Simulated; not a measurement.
Take a 27-atom supercell of SnS2 in the CdI2 type structure (space group P-3m1, No. 164; a = 3.6261 Å, c = 5.5729 Å; layered, stacked along the Cartesian z axis) at its relaxed geometry as the base.

All numbers come from PBEsol-D3(BJ), no spin-orbit coupling.

Before the change:

- Gap of the supercell: 1.04 eV
- Pressure: 0.0 GPa

Now apply this change: a neutral Ti on a Sn site, atoms relaxed at fixed cell, starting from a slightly rattled geometry.

### Question
Predict the new gap of the supercell.

### Answer
The gap of the supercell decreases by 0.577 eV (1.04 eV → 0.47 eV).

### Question
Estimate the effect on the total moment of the cell.

### Answer
The total moment of the cell is 0.0 μB.

### Question
Estimate the effect on the largest displacement of a host atom from its site in the perfect cell.

### Answer
The largest displacement of a host atom from its site in the perfect cell comes out as 0.17 Å.

### Question
What happens to the pressure?

### Answer
The pressure goes from zero to -0.9 GPa.

### Question
What does the calculation give for the shift of the substituted atom off its lattice site after the change?

### Answer
The shift of the substituted atom off its lattice site comes out as 0.26 Å.

Ti takes the place of Sn(IV) as a closed-shell d0 ion, so the cell is non-magnetic. The cell is small, so the values are those of an ordered compound at a high defect concentration; dilute-limit values will differ. Seeded moments were not kept for Ti on a Sn site. The defect cell is spin-polarised and ends with 0.0 μB.
